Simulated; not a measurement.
Consider this model of amorphous carbon (C150).

```xyz
150
Lattice="10.7546 -0.1938 0.0801 -0.1938 10.5766 0.0268 0.0801 0.0268 10.4425" Properties=species:S:1:pos:R:3 pbc="T T T"
C      6.4931     9.2025     9.8446
C      7.1315     5.2183     7.2181
C      3.3865     2.7813     4.2862
C      7.5846     7.6538     0.7439
C      6.6406     7.9871     7.1485
C     10.4944     6.7403     8.0423
C      1.2923     0.4135     1.0712
C      2.8148    10.2030     9.9174
C      2.2753     9.4062     5.0223
C     10.3060     3.7312     9.7947
C      1.9874     8.2168     2.8362
C      5.3704     2.1007     0.2617
C      6.4017     9.9418     8.5607
C      2.9128     6.3472     4.4324
C      3.3214     7.6974     6.6010
C      4.1090     2.4280     1.0650
C      4.3161     7.6558     3.0412
C      4.1320     4.6007     7.9862
C      2.9146     9.6477     0.9311
C      4.8910     8.5986     2.2433
C      9.9683     0.9811     4.1514
C      8.7546     2.3069     8.8183
C      5.7718     7.8493     9.7042
C      8.2685     1.1255     2.5200
C      6.2754     9.3983     7.2644
C      2.7852     5.3088     1.6692
C      1.7544     8.6933     1.4276
C     10.4035     9.2932     7.0445
C      4.8521     4.7275     4.0132
C      7.8104     4.0396     7.4087
C      4.1163     3.6534     3.4181
C      0.6393     0.1520     7.1253
C      6.8329     3.8484     9.5295
C      4.5715     5.3894     0.1084
C      4.4304     4.2871     9.4535
C      2.5775     6.4437     0.8662
C      9.9930     4.3234     2.4513
C      6.0669     1.5659     7.6772
C      1.3950     7.3091     0.7753
C      9.1599     8.0362     5.0624
C      0.1700     6.6292     1.8165
C      2.2767     2.3255     6.5786
C      8.1615     8.8065     4.1748
C      8.5428     2.4846     2.4549
C      0.7825     8.8531     9.1676
C      0.8132     8.3245     3.5964
C     10.0100     6.5090     6.5766
C      3.9572     0.4839     5.0354
C      4.9485     2.4750     8.0515
C      9.4878     8.3636     2.2710
C      9.8721     6.8563     4.3141
C      7.1991     4.8138     4.9030
C      4.3296     3.5463     7.1478
C      2.6030     0.3075     1.7492
C      4.0752     4.7971     1.4315
C      2.0476     5.5899     8.5768
C      2.8852     2.7518     0.2903
C      0.8833     8.9361     4.7823
C     10.4618     7.4152     3.0387
C      7.9129     4.3335     1.1105
C      8.1419     6.6862     8.5295
C     10.3489     1.2329    10.2509
C      0.3834     1.0514     6.0861
C      3.4879     2.9182     5.9578
C      4.3478    10.0215     5.8273
C      7.6520     3.0367     1.5109
C      7.8852     3.0207     6.4587
C      3.7428     6.6778     0.1132
C      4.3296     9.0633     0.9179
C      5.9707     5.7068     0.3837
C      9.8067     2.3868     9.7055
C      9.6282     3.1148     3.0689
C      9.6714     0.0612     9.7814
C      2.5150     0.7790     3.1038
C      6.8149     6.0827     8.3081
C     10.4181     0.1742     5.1887
C      8.5155     1.1924     7.9962
C      6.5156     2.9120     4.4799
C      9.5138     6.2441     1.3680
C      3.3271     8.9760     5.9157
C      7.7649     8.8830     0.1047
C      5.3228     0.7238    10.0331
C      6.3449     1.0407     6.1888
C      6.4432     6.9894     0.2920
C      6.1119     0.6197     8.7477
C      6.5701     7.1359     5.8727
C      1.7116     4.6080     2.3294
C      6.7996     8.7332     3.8977
C      9.0420     9.5411     0.2346
C      5.7331     7.1813     8.2275
C      7.6530     3.4656     5.2003
C      1.0229     2.3511     5.9322
C      6.6743     2.0617     1.0892
C      4.0973     7.0071     7.5838
C     10.0184     9.1236     1.1479
C      6.9029     4.6923     0.1720
C      1.1040     7.5647     9.7651
C      5.4616    10.0245     0.4430
C      4.3127     3.5136     2.0705
C     10.3568     5.8986     5.2448
C      1.0220     6.6320     8.7379
C     10.5072     8.3533     8.2137
C      4.4578     7.9079    10.3826
C      2.4691     6.7232     5.8432
C      5.7738     1.9650     5.1102
C      3.1137     3.7234     9.7822
C      6.2554    10.2511     1.6950
C      2.9509     7.3850     3.3024
C      8.9014     9.4208     3.1412
C      5.4831     3.1974     9.4022
C      0.6546     1.5052     0.5685
C      1.4004     2.7841     0.7490
C      6.1542     7.6821     4.6132
C      9.0732     4.9255     1.5688
C      1.6851     9.9495     9.0816
C      1.6665     0.3395     8.0072
C      3.9474     0.5678     9.4453
C      1.7520     3.1149     2.3017
C      9.3673     4.6028     9.1706
C      6.9476     5.7996     5.9330
C      4.3088     1.8606     5.0533
C      7.1049     0.8798     1.7248
C     10.2258     2.4525     4.1843
C      8.1516     3.6656     8.7690
C      2.3122     2.2205     3.2466
C     10.3188     9.1784     5.5182
C      1.8212     5.6748     5.3108
C      9.3228     5.9943     8.7791
C      9.0605    -0.0330     8.5077
C      5.6539    10.2285     6.2910
C      6.1806     4.3041     4.0823
C      6.1000     9.2180     2.6462
C      4.3238     5.9059     4.4293
C      1.9357     4.4399     9.4362
C      7.5064     1.6537     6.9543
C      3.7722     1.4666     8.3690
C      9.1445     9.1460     7.9392
C      2.8837     0.0345     4.3073
C      0.4844     5.2338     2.3116
C      3.3228     5.7972     7.9739
C      8.2030     7.9026     7.5643
C      9.1538     0.3047     3.1532
C      0.6072     9.6791     1.1581
C      8.6782     7.3021     1.5602
C      2.5595     1.4250     7.6691
C      5.0696     7.0902     4.0818
C      0.8936     3.9302    10.2121
C      0.3756     3.3692     5.0354
C      0.5710     4.8760     5.1307
C      8.9622     7.3776     6.3753
```

The numbers are results of PBE, scalar-relativistic without spin-orbit coupling (plane waves to 420 eV, PAW), not measurements.

A CHGNet melt-quench gave the starting glass, which DFT then relaxed. The hot cell started wider than the set density and was brought back towards it in steps. It is the lowest in DFT energy of 4 quenches. It is a model cell: composition and starting density were chosen by hand, and all elements were melted together. No dispersion term was used. Its density started from a set value of 2.58 and ended at 2.52 g/cm³. The simulated quench (nominally 1600 K/ps over its main leg) is rapid and tends to freeze in more defects than a deposited or slowly cooled glass has. A cell of this size samples the disorder only roughly. The volume was held where the preparation left it and the shape relaxed, at a PBE pressure of 5.0 GPa. Stress components on the final sampling reach 5.0 GPa. On a 2×2×2 Γ-centred mesh force components of up to 0.17 eV/Å stay, since the relaxation ran on one k-point at (1/4, 1/4, 1/4).

Neighbours within C-C 1.82 Å count as bonded.

### Question
Give the coordination numbers, mean bond lengths and angles.

### Answer

- Mean coordination of C = 3.23 (116 with 3, 34 with 4)
- Mean C-C bond = 1.473 Å (spread 0.080 Å, 242 counted)
- Bond angle at C = mean 115.1°, spread 13.4°
